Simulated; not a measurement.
A 217-atom cell of C interstitial started as a split pair with C in diamond, charge −1, off equilibrium (a step of a relaxation). Method: PBE, PAW (plane waves to 420 eV). Γ-point k-points, spin-polarised from a moment of 1 μB. The relaxation began from the geometry relaxed at the charge before, with small random moves. Other starts of this defect can end lower.

```
217
Lattice="10.715 0.000 0.000 0.000 10.715 0.000 0.000 0.000 10.715" Properties=species:S:1:pos:R:3 pbc="T T T"
C     -0.031     1.851     1.823
C      0.934     1.111     0.949
C      0.906     2.693     2.732
C      1.763    -0.014     1.802
C      1.847     1.911    -0.002
C      2.666     0.900     2.642
C      2.696     2.752     0.905
C     -0.025     0.014     3.548
C      0.002     1.781     5.358
C      0.893     0.890     4.468
C      0.894     2.683     6.251
C      1.790    -0.001     5.361
C      1.783     1.789     3.580
C      2.677     0.896     6.247
C      2.685     2.678     4.471
C      0.030     0.016     7.155
C      0.019     1.871     8.907
C      0.909     0.880     8.053
C      0.939     2.747     9.823
C      1.771     0.026     8.921
C      1.789     1.793     7.143
C      2.689     0.889     9.798
C      2.679     2.687     8.031
C      0.022     3.631    -0.004
C     -0.001     5.354     1.798
C      0.900     4.472     0.895
C      0.899     6.240     2.685
C      1.800     3.598     1.794
C      1.797     5.361    -0.005
C      2.692     4.472     2.688
C      2.691     6.236     0.891
C      0.001     3.589     3.593
C      0.002     5.361     5.353
C      0.895     4.464     4.474
C      0.892     6.246     6.244
C      1.789     3.571     5.352
C      1.795     5.352     3.578
C      2.683     4.461     6.252
C      2.678     6.255     4.466
C      0.001     3.587     7.127
C      0.003     5.359     8.923
C      0.896     4.472     8.026
C      0.898     6.243     9.817
C      1.795     3.602     8.912
C      1.790     5.364     7.133
C      2.692     4.471     9.815
C      2.686     6.248     8.025
C     -0.006     7.081     0.016
C      0.021     8.859     1.867
C      0.925     7.957     0.935
C      0.909     9.826     2.699
C      1.804     7.118     1.799
C      1.865     8.824     0.037
C      2.682     8.036     2.676
C      2.669     9.846     0.899
C      0.007     7.127     3.588
C      0.002     8.925     5.352
C      0.899     8.034     4.467
C      0.896     9.819     6.253
C      1.789     7.149     5.353
C      1.793     8.924     3.568
C      2.681     8.036     6.251
C      2.675     9.826     4.465
C     -0.003     7.128     7.126
C      0.007     8.837     8.843
C      0.926     7.972     7.997
C      0.932     9.607     9.779
C      1.798     7.125     8.919
C      1.790     8.919     7.136
C      2.686     8.020     9.825
C      2.679     9.826     8.002
C      3.598     0.002    -0.025
C      3.574     1.788     1.784
C      4.463     0.892     0.888
C      4.463     2.679     2.683
C      5.363    -0.001     1.785
C      5.361     1.788    -0.004
C      6.252     0.893     2.672
C      6.245     2.678     0.888
C      3.573     0.001     3.573
C      3.576     1.782     5.354
C      4.459     0.894     4.462
C      4.462     2.675     6.245
C      5.357     0.002     5.351
C      5.357     1.784     3.567
C      6.247     0.894     6.253
C      6.246     2.678     4.468
C      3.566     0.003     7.143
C      3.568     1.784     8.927
C      4.458     0.893     8.034
C      4.466     2.677     9.816
C      5.357    -0.003     8.922
C      5.352     1.785     7.144
C      6.246     0.891     9.818
C      6.249     2.677     8.027
C      3.586     3.592    -0.006
C      3.583     5.357     1.785
C      4.475     4.465     0.896
C      4.463     6.254     2.682
C      5.356     3.572     1.783
C      5.356     5.355     0.004
C      6.245     4.466     2.684
C      6.239     6.247     0.889
C      3.576     3.567     3.574
C      3.570     5.355     5.357
C      4.471     4.465     4.468
C      4.461     6.248     6.246
C      5.362     3.573     5.353
C      5.359     5.359     3.578
C      6.253     4.461     6.248
C      6.245     6.254     4.465
C      3.571     3.575     7.141
C      3.577     5.356     8.922
C      4.468     4.458     8.031
C      4.474     6.249     9.814
C      5.358     3.569     8.929
C      5.354     5.355     7.143
C      6.244     4.471     9.822
C      6.245     6.253     8.036
C      3.588     7.122     0.006
C      3.569     8.923     1.788
C      4.465     8.037     0.896
C      4.460     9.822     2.681
C      5.354     7.144     1.793
C      5.355     8.924    -0.001
C      6.249     8.039     2.678
C      6.252     9.821     0.898
C      3.580     7.143     3.574
C      3.570     8.931     5.351
C      4.467     8.040     4.460
C      4.461     9.824     6.246
C      5.353     7.140     5.356
C      5.353     8.930     3.576
C      6.244     8.036     6.247
C      6.248     9.826     4.463
C      3.577     7.140     7.134
C      3.573     8.922     8.924
C      4.468     8.030     8.033
C      4.468     9.823     9.815
C      5.360     7.147     8.928
C      5.363     8.927     7.139
C      6.245     8.033     9.825
C      6.252     9.819     8.031
C      7.171     0.013     0.018
C      7.139     1.790     1.791
C      8.022     0.867     0.873
C      8.037     2.682     2.684
C      8.965    -0.016     1.748
C      8.904     1.861     0.005
C      9.842     0.891     2.642
C      9.797     2.751     0.941
C      7.142     0.004     3.571
C      7.140     1.789     5.351
C      8.032     0.893     4.459
C      8.032     2.676     6.242
C      8.930     0.002     5.351
C      8.927     1.792     3.567
C      9.826     0.893     6.248
C      9.825     2.677     4.463
C      7.144     0.004     7.147
C      7.139     1.788     8.931
C      8.041     0.863     8.034
C      8.019     2.725     9.781
C      8.947    -0.026     8.958
C      8.933     1.795     7.135
C      9.735     1.088     9.776
C      9.788     2.740     8.016
C      7.124     3.588    -0.003
C      7.133     5.354     1.792
C      8.021     4.478     0.900
C      8.025     6.239     2.688
C      8.916     3.595     1.800
C      8.917     5.353    -0.001
C      9.823     4.476     2.688
C      9.818     6.243     0.896
C      7.142     3.569     3.570
C      7.136     5.356     5.354
C      8.037     4.460     4.465
C      8.029     6.255     6.249
C      8.930     3.575     5.357
C      8.927     5.356     3.577
C      9.815     4.468     6.239
C      9.825     6.246     4.473
C      7.144     3.573     7.141
C      7.133     5.350     8.922
C      8.033     4.471     8.028
C      8.023     6.234     9.819
C      8.919     3.597     8.914
C      8.924     5.357     7.138
C      9.812     4.476     9.813
C      9.813     6.238     8.019
C      7.124     7.125    -0.009
C      7.133     8.920     1.783
C      8.006     8.026     0.917
C      8.069     9.834     2.674
C      8.922     7.125     1.797
C      8.871     8.802    -0.007
C      9.812     8.018     2.680
C      9.802     9.645     0.955
C      7.140     7.148     3.572
C      7.141     8.934     5.356
C      8.037     8.034     4.466
C      8.041     9.822     6.249
C      8.930     7.141     5.355
C      8.932     8.918     3.578
C      9.820     8.038     6.242
C      9.816     9.822     4.462
C      7.143     7.146     7.135
C      7.143     8.922     8.923
C      8.029     8.034     8.031
C      8.016     9.821     9.860
C      8.912     7.114     8.918
C      8.930     8.926     7.137
C      9.784     7.995     9.828
C      9.827     9.781     8.041
C      0.023    -0.658    -0.026
C     -0.018     0.663    -0.027
```

**Question.** Which atoms (counted from 1) feel the largest forces, and how much energy is released by the end of this relaxation?

**Answer.** 
| atom | Fx | Fy | Fz | size (eV/Å) |
|---|---|---|---|---|
| C216 | -1.48 | 2.08 | 1.45 | 2.94 |
| C197 | 0.25 | 2.25 | 1.58 | 2.77 |
| C20 | 0.14 | -2.15 | 1.35 | 2.54 |
| C4 | 0.05 | 1.96 | -1.61 | 2.54 |
| C146 | 1.61 | 1.79 | 0.61 | 2.48 |
| C217 | 1.59 | -1.37 | 1.25 | 2.44 |
Relaxation lowers the energy by 1.89 eV.
